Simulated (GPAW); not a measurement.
Troubleshooting GPAW: a failed run on a MoS₂/MoSe₂ bilayer with vacuum (MoSeS overall, P3m1, 6 atoms in the cell). The aim is a self-consistent single point with DFT PBEsol, plane waves, GPAW PAW datasets PBEsol (made by gpaw-setup).

Input:

```python
from ase import Atoms
from ase.units import GPa
from gpaw import GPAW, PW

atoms = Atoms(['Mo', 'Mo', 'Se', 'Se', 'S', 'S'],
              cell=[[3.249810, 0.000000, 0.000000],
                    [-1.624905, 2.814418, 0.000000],
                    [0.000000, 0.000000, 22.182040]],
              scaled_positions=[[0.333333, 0.666667, 0.151590],
                                [0.666667, 0.333333, 0.450280],
                                [0.333333, 0.666667, 0.525940],
                                [0.333333, 0.666667, 0.374570],
                                [0.666667, 0.333333, 0.082540],
                                [0.666667, 0.333333, 0.220680]],
              pbc=True)

calc = GPAW(mode=PW(30),
            xc='PBEsol',
            kpts={'size': (8, 8, 1), 'gamma': True},
            occupations={'name': 'fixed-uniform'},
            nbands=-6,
            convergence={'bands': -4},
            symmetry={'symmorphic': False, 'tolerance': 0.0005},
            maxiter=150)

atoms.calc = calc

energy = atoms.get_potential_energy()
print('Energy (eV):', round(energy, 6))
forces = atoms.get_forces()
print('Forces (eV/Ang):')
print(forces.round(5))
stress = atoms.get_stress()
print('Stress (GPa, Voigt):', (stress / GPa).round(4))
```

The program printed (abridged):

```
Input parameters:
  convergence: {bands: -4}
  kpts: {gamma: True,
         size: (8, 8, 1)}
  maxiter: 150
  mode: {ecut: 30.0,
         name: pw}
  nbands: -6
  occupations: {name: fixed-uniform}
  symmetry: {symmorphic: False,
             tolerance: 0.0005}
  xc: PBEsol

species:
  Mo:
    name: Molybdenum
    Z: 42.0
    valence: 14
    core: 28
   [... lines left out ...]

Eigensolver

Densities:
  Coarse grid: 5*5*30 grid
  Fine grid: 10*10*60 grid
  Total Charge: 0.000000

Density mixing:
  Method: separate
  Backend: pulay
  Linear mixing parameter: 0.05
  old densities: 5
  Damping of long wavelength oscillations: 50

Hamiltonian:
  XC and Coulomb potentials evaluated on a 10*10*60 grid
  External potential:
    NoExternalPotential

XC parameters: PBEsol with 2 nearest neighbor stencil

Number of atoms: 6
Number of atomic orbitals: 42
Number of bands in calculation: 32
Number of valence electrons: 52
Bands to converge: 28

Density initialized from atomic densities
  32 bands from LCAO basis set

Atomic positions and initial magnetic moments

Positions:
   0 Mo    -0.000002    1.876280    3.362575    ( 0.0000,  0.0000,  0.0000)
   1 Mo     1.624907    0.938138    9.988129    ( 0.0000,  0.0000,  0.0000)
   2 Se    -0.000002    1.876280   11.666422    ( 0.0000,  0.0000,  0.0000)
   3 Se    -0.000002    1.876280    8.308727    ( 0.0000,  0.0000,  0.0000)
   4 S      1.624907    0.938138    1.830906    ( 0.0000,  0.0000,  0.0000)
   5 S      1.624907    0.938138    4.895133    ( 0.0000,  0.0000,  0.0000)

Unit cell:
           periodic     x           y           z      points  spacing
  1. axis:    yes    3.249810    0.000000    0.000000     5     0.5629
  2. axis:    yes   -1.624905    2.814418    0.000000     5     0.5629
  3. axis:    yes    0.000000    0.000000   22.182040    30     0.7394

  Lengths:   3.249810   3.249810  22.182040
  Angles:   90.000000  90.000000 120.000000

Effective grid spacing dv^(1/3) = 0.6467

Traceback (most recent call last):
   [... frames left out ...]
numpy.linalg.LinAlgError: The leading minor of order 59 of B is not positive definite. The factorization of B could not be completed and no eigenvalues or eigenvectors were computed.

The above exception was the direct cause of the following exception:

Traceback (most recent call last):
   [... frames left out ...]
ValueError: Too few plane waves or grid points
```

Question: Read the log: what does the program object to, and what is the fix?

Answer: The program objects to too few plane waves. PW() takes the cutoff in eV, and 30 eV is far too low for the bands asked for; such a number looks like a cutoff meant in another unit (Ry or Ha). To fix it, give PW() a sound cutoff in eV. The program stopped with an error.

An input that runs soundly differs in these lines (not the only fix; some lines may just follow from the change or write a value another way):
```diff
-calc = GPAW(mode=PW(30),
+calc = GPAW(mode=PW(600),
```

With that input, the run converged in 25 iterations: free energy E − TS (from the program's reference atoms) -45.5106 eV; top of the valence band (on the code's own zero) 2.02 eV; gap on the k-point mesh 0.99 eV; pressure -1.87 GPa (averaged over the cell with its vacuum, so not that of a bulk crystal); largest force (vector length) 0.174 eV/Å (DFT PBEsol, plane waves, GPAW PAW datasets PBEsol (made by gpaw-setup)).

On the sound input: the starting cell comes from a database of computed structures (which also holds hypothetical and non-ambient phases and stackings), without a prior relaxation at this level.
